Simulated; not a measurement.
# SnO$_{2}$ in the rutile structure (space group P4_2/mnm, No. 136)

Space group P4₂/mnm (No. 136); a = b = 4.828 Å, c = 3.238 Å, α = β = γ = 90.00°

| atom | site | symmetry | x | y | z |
|---|---|---|---|---|---|
| Sn | 2a | m.mm | 0.0000 | 0.0000 | 0.0000 |
| O | 4f | m.2m | 0.3066 | 0.3066 | 0.0000 |

The values are results of an electronic-structure code, PBE, PAW, cutoff 420 eV, no spin-orbit coupling, not measurements. Settings: 7×7×10 k-points, 0.05 eV Fermi–Dirac smearing.

```yaml
volume_per_atom: 12.58 Å³
density: 6.63 g/cm³
band_gap: 0.68 eV (direct, at Γ)
total_energy: -2386.328 eV/atom (σ→0; compares only within this code and set-up)
```

No phonon test of stability was made.
